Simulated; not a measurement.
Start of a relaxation of rutile IrO2 (0 0 1) on zinc-blende InSb (0 0 1) (film strained to the substrate, faces as cut), prepared with a machine-learned potential:

```xyz
26
Lattice="4.6934 0.0000 -0.0208 0.0000 4.6934 0.0309 -1.2925 2.5188 22.2371" Properties=species:S:1:pos:R:3 pbc="T T T"
In    -0.0699     4.7031     5.6632
In     2.2264     3.0219     2.3626
In    -0.1440     4.7863    12.3577
In     2.3356     2.3736     9.0132
Sb    -0.1227     2.3596     3.9609
Sb     2.0211     5.3508     0.4857
Sb     0.0038     2.4478    10.7336
Sb     2.2820     4.7344     7.3413
Ir     2.2821     4.7827    15.1342
Ir    -0.0580     2.4476    13.6898
O      3.7492     3.4262    15.2261
O      1.4102     3.7767    13.6287
O      3.1305     5.8405    13.6477
O      0.8152     6.1340    15.2560
Ir     2.2908     4.7567    18.2671
Ir    -0.0609     2.4215    16.7346
O     -0.9436     3.3366    18.2920
O      1.4150     3.8226    16.7082
O      3.1636     5.7147    16.7161
O      0.8208     6.1658    18.3035
Ir     2.2757     4.7081    21.3665
Ir    -0.0626     2.3883    19.8406
O     -0.9720     3.3160    21.4011
O      1.3902     3.8072    19.7705
O      3.1782     5.6695    19.8104
O      0.8775     6.1499    21.4065
```

The numbers are results of PBE (plane waves to 420 eV, PAW), not measurements. No spin–orbit coupling; the runs are not spin-polarised. Its k-point mesh 7×7×1, Fermi–Dirac width 0.05 eV.

Held fixed: cell quantities a, b, gamma; free forces relaxed under 0.04 eV/Å.

Task: What does it relax into, and how much energy is released?

Result: The energy falls by 2.411 eV, and the end has space group P1.

```xyz
26
Lattice="4.6763 0.0072 -0.4008 0.0052 4.6912 0.1469 -3.0865 3.0690 21.7253" Properties=species:S:1:pos:R:3 pbc="T T T"
In    -1.3604     4.9382     5.6993
In     0.8443     2.6859     1.9372
In    -3.3487     4.6930    11.8562
In     1.4330     2.4769     8.7344
Sb    -1.3809     2.6468     3.9476
Sb     2.9871     5.1085     0.6349
Sb    -0.8082     2.1498    10.7386
Sb     1.1272     4.8786     7.1600
Ir     0.9231     5.3718    14.5560
Ir    -1.5567     3.0671    13.0972
O      2.3450     3.9384    14.4305
O     -0.1263     4.4611    13.1084
O      1.7397     6.3298    12.9767
O     -0.4565     6.7603    14.7631
Ir     1.2141     5.2672    17.6679
Ir    -1.2640     2.9558    16.2261
O     -2.0483     3.8215    17.8689
O      0.1629     4.3976    16.1654
O      1.9868     6.2277    16.0596
O     -0.2187     6.6842    17.8080
Ir     1.4059     5.0905    20.8871
Ir    -1.0210     2.8501    19.3044
O     -1.7667     3.7196    20.9782
O      0.4031     4.2803    19.2151
O      2.2680     6.1510    19.1408
O      0.0252     6.6210    20.9460
```
